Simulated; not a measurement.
Faces of wurtzite BeO in 1x1 cells, as slabs relaxed from ideal cuts; for each face the lowest of the symmetric, stoichiometric cuts and spin starts that were computed. The slabs keep the symmetry of their cuts; real faces may buckle, or reconstruct in larger cells. No spin-orbit coupling, no Hubbard U.

These are PBE (plane waves to 420 eV, PAW) values and carry that method's errors.

| face | cell area (Å²) | outermost plane spacing of the ideal cut (Å) | γ unrelaxed (J/m²) | γ relaxed (J/m²) | ionisation potential, top face (eV) |
|---|---|---|---|---|---|
| (10-10) | 11.94 | 0.78 | 2.18 | [?] | 7.30 |
| (11-20) | 20.69 | 1.36 | 2.12 | 1.34 | 7.34 |
| (21-30) | 31.60 | 0.30 | 2.20 | [?] | 7.33 |

Q: Fill in the missing entries.

A: 
- (10-10), γ relaxed (J/m²): 1.30
- (21-30), γ relaxed (J/m²): 1.35
